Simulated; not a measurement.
Start from NiSi2 (space group Fm-3m, No. 225; a = 5.445 Å; not spin-polarised; relaxed with 0.1 eV smearing). Axes: x, y, z lie along the cube axes.

Calculations: plane-wave PAW DFT at the PBE level (unnamed code 420 eV), scalar-relativistic without spin-orbit coupling, earlier PAW set.

Before the change:

| Quantity | Value |
|---|---|
| Band gap | zero |

It is then changed as follows: biaxial strain +1.66 %, plane normal [110], relaxed out of plane (Cartesian); in-plane vectors clamped, the third vector and the atoms free.

Question: Predict the new in-plane stress.

Answer: The mean in-plane stress (compression positive) amounts to -3.8 GPa.

Question: How does this affect the band gap?

Answer: The band gap remains zero.

Question: What happens to the out-of-plane strain?

Answer: The out-of-plane strain comes out as -1.41 %.

Question: Estimate the effect on the energy relative to the base.

Answer: The energy grows by 5.4 meV/atom.

A biaxial case was relaxed in a doubled cell and then solved in the primitive one. Stability against distortions was not tested. Seeded moments were not kept for the base. All final runs are without spin polarisation.
